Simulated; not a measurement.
Step by step: energy of one form of Mg over another

We look at the energy of one form of Mg over another. The value is E(A) − E(B), in meV per atom.

A: Mg (diamond, Fd-3m), 2 atoms in the cell; this is a structure built by hand that this text hasn't matched to a measured one.
```yaml
crystal:
  lattice:
    - [0.00000, 3.43378, 3.43378]
    - [3.43378, 0.00000, 3.43378]
    - [3.43378, 3.43378, 0.00000]
  atoms:
    - { symbol: Mg, position: [0.50000, 0.50000, 0.50000] }
    - { symbol: Mg, position: [0.75000, 0.75000, 0.75000] }
```

B: Mg (hcp, P6₃/mmc), 2 atoms in the cell. Conventional cell: a = b = 3.195 Å, c = 5.198 Å, α = β = 90.00°, γ = 120.00°.

Setting: static, neutral cells (PAW) whose structures rest at the PBE level. The program runs with its default PAW set. A dispersion term (D3(BJ), or D4 for r2SCAN) was computed beside these levels and is taken off wherever the name lacks it. No phonons were computed, so the higher form may be unstable once its symmetry is let go.

Total energies of the cells in eV, at zero smearing width. They compare only within one column; the weights balance every element.

```json
[
 {"cell": "A: Mg (diamond)", "atoms": "2", "weight": "+1", "PBE": "-3846.06319"},
 {"cell": "B: Mg (hcp)", "atoms": "2", "weight": "−1", "PBE": "-3847.60604"}
]
```

PBE: (-3846.06319) − (-3847.60604) = 1.543 eV; dividing by 2 atoms gives 771 meV/atom.

What follows from the PBE value: Against the thermal energy at 300 K, k_BT = 25.9 meV, the difference of 771.4 meV per atom is 30 k_BT. To turn the order at 1000 K, where k_BT = 86.2 meV, the higher one would need 8.9 k_B per atom more entropy.
